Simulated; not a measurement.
Defect migration in wurtzite BeO: O vacancy, charge state +2. The step: one O atom jumps into the vacancy from a nearby O site; the atom moves 2.71 Å along (0.33, -0.33, 0.50) of the unit cell; the moving atom starts with neighbours Be at 1.57, 2 Be at 1.66, Be at 1.71 Å and ends with Be at 1.57, Be at 1.65, 2 Be at 1.70 Å. A PBE band (plane-wave PAW, the Γ point alone, 72 host sites, 47 SCF runs with any check of the saddle's order, static, no finite-size correction) gives a forward barrier of 2.02 eV. The saddle point's order was not checked, and it lies on a symmetry element of the cell, where a band can be held. The charge state is imposed; whether it is stable for some Fermi level was not computed. Forms of the defect that were not tried may lie lower.

Single points at the band's start and saddle point can refine it. Rough cost of one point, in units of the band's mean SCF on the same machine:

```csv
Level,Cost of one point
"PBE, a 2×2×2 k-point mesh shifted by half a step along c",about 6
"r2SCAN at 500 eV, the Γ point alone",about 4
```

Task: Which of these move the barrier by more than 0.1 eV, and how far does each move it?

Result: PBE, a 2×2×2 k-point mesh shifted by half a step along c: +0.14 eV; r2SCAN at 500 eV, the Γ point alone: +0.05 eV. Each functional is compared with PBE at the same k-points.

The program is an electronic-structure code.
